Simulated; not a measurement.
Take HgI2 in the 2H-MoS2 type structure (space group P6_3/mmc, No. 194; a hypothetical phase, not in the database extracts checked; layered, stacked along the Cartesian z axis) as the base.

```cif
data_Hg2I4
_chemical_formula_sum 'Hg2 I4'
_space_group_name_H-M_alt 'P 1'
_space_group_IT_number 1
_cell_length_a 4.07090
_cell_length_b 4.07090
_cell_length_c 13.56086
_cell_angle_alpha 90.000
_cell_angle_beta 90.000
_cell_angle_gamma 120.000
loop_
_space_group_symop_operation_xyz
  'x, y, z'
loop_
_atom_site_label
_atom_site_type_symbol
_atom_site_fract_x
_atom_site_fract_y
_atom_site_fract_z
_atom_site_occupancy
Hg1 Hg 0.33333 0.66667 0.25000 1
Hg2 Hg 0.66667 0.33333 0.75000 1
I1 I 0.33333 0.66667 0.61115 1
I2 I 0.66667 0.33333 0.11115 1
I3 I 0.66667 0.33333 0.38885 1
I4 I 0.33333 0.66667 0.88885 1
```

Computed with plane-wave PAW DFT at the PBEsol-D3(BJ) level (unnamed code 420 eV), no spin-orbit coupling.

For the base:

```
Quantity                         Value
-----------------------------  -------
Shortest interatomic distance  3.012 Å
Band gap                          zero
```

Perturbation: the layers are restacked (one layer a cell, next layer not shifted, start P-6m2; a/√3 is a third of the long diagonal of a hexagonal layer's cell, and shifts in brackets are in units of the in-plane vectors) and relaxed.

Starting cell:

```xyz
3
Lattice="-2.0354 -3.5255 0.0000 -2.0354 3.5255 0.0000 0.0000 0.0000 -6.7804" Properties=species:S:1:pos:R:3 pbc="T T T"
I     -2.0354    -1.1752     0.0000
Hg    -2.0354     1.1752    -4.8976
I     -2.0354    -1.1752    -3.0147
```

Q: Predict the new gap character.

A: The gap character (in this cell's own zone, which can be folded) is indirect, K → M.

Q: How does this affect the energy relative to the base?

A: The energy increases by 0.05 eV/atom (to 0.01 eV only: unlike meshes or grids).

Q: Estimate the effect on the shortest interatomic distance.

A: The shortest interatomic distance is nearly the same (3.012 Å against 3.011 Å).

Q: How does this affect the band gap?

A: The band gap changes from zero to 0.31 eV.

With Hg and I present, leaving out spin-orbit coupling can change the band edges. Whether these cells are dynamically stable was not tested. All final runs are without spin polarisation. A zero or small gap of HgI2 can be the functional's error rather than a property of the material. Labels are those of the standard path for the cell's own space group.
